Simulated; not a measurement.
The parent structure is CsPbCl$_{3}$ in the cubic perovskite structure (space group Pm-3m, No. 221; a = 5.736 Å). Axes: x, y, z lie along the cube axes.

The change: the cell is compressed by 3.00 % along z with no lateral relaxation, atoms relaxed at fixed cell.

All numbers come from plane-wave PAW DFT at the PBE level (unnamed code 420 eV), spin-orbit coupling left out.

### Question
Give the band edges at the high-symmetry points of the new zone, measured from its valence-band maximum.

### Answer
| point | valence edge (eV) | conduction edge (eV) |
|---|---|---|
| Γ | -2.26 | 3.51 |
| X | -1.62 | 3.04 |
| M | -0.87 | 2.61 |
| Z | -1.43 | 3.18 |
| R | -0.69 | 2.52 |
| A | 0.00 | 2.01 |

The gap is 2.01 eV, direct at A.

With Pb present, leaving out spin-orbit coupling can change the band edges. The cells carry an imposed strain or load. Whether these cells are dynamically stable was not tested. Many cubic perovskites are stable only at high temperature; tilts and polar distortions were not tested. This is not the structure that CsPbCl3 has at room temperature and ambient pressure. Labels are those of the standard path for the cell's own space group.
